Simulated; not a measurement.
For L1₂ (Cu3Au-type) Pt3Co, PBE-D4 (plane waves, PAW) gives:

| Quantity | Result |
|---|---|
| lattice parameter a | 3.849 Å |
| bulk modulus B0 | 249 GPa |
| enthalpy of formation | -0.046 eV/atom |
| magnetic moment on the Co site | 1.96 μB |

Problem. What does r²SCAN+rVV10 (PAW) give for the same quantities?

Solution. 
- lattice constant a: 3.855 Å (goes up by 0.2 %)
- bulk modulus: 254 GPa (goes up by 2.0 %)
- formation enthalpy: -0.135 eV/atom (moves by -0.089 eV/atom)
- magnetic moment on the Co site: 2.27 μB (increases by 0.31 μB)

Changes are worked out from the printed values.

Unless a cell is named, each level is at its own relaxed cell (PBE-D4 14.25, r²SCAN+rVV10 14.33 Å³/atom).

Levels without +SOC leave out spin–orbit coupling, which shifts energies and cells of such heavy elements.

Spin-polarised runs: PBE-D4 (parallel moments), r²SCAN+rVV10 (parallel moments).

The program's density-functional and Hartree–Fock values are scalar-relativistic unless marked +SOC, with PAW data made under PBE.
